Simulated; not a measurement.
## A computed series for LiNbO3: response to strain

Consider LiNbO3 (space group R-3c, No. 167; a = 5.2230 Å, c = 13.7950 Å (hexagonal axes)). Axes: x lies along a and z along c of the hexagonal cell.

Strains are applied to the cell and any free atomic positions relax; under biaxial strain the out-of-plane vector relaxes too; under stress the whole cell relaxes.

Level of theory: PBE, no SOC.

Before the change:

```
Quantity    Value
--------  -------
Band gap  2.50 eV
```

The aim is a band gap between 2.78 eV and 3.00 eV. Which of these changes reaches it?
(A) biaxial strain +1.32 %, plane normal [001], relaxed out of plane
(B) uniaxial stress, 8 GPa compression along z
(C) isotropic strain −5.05 %

C, isotropic strain −5.05 %. It gives 2.85 eV; biaxial strain +1.32 %, plane normal [001], relaxed out of plane gives 2.46 eV; uniaxial stress, 8 GPa compression along z gives 2.52 eV. Changes not listed may reach it too

Stability under load was not tested beyond the relaxation.
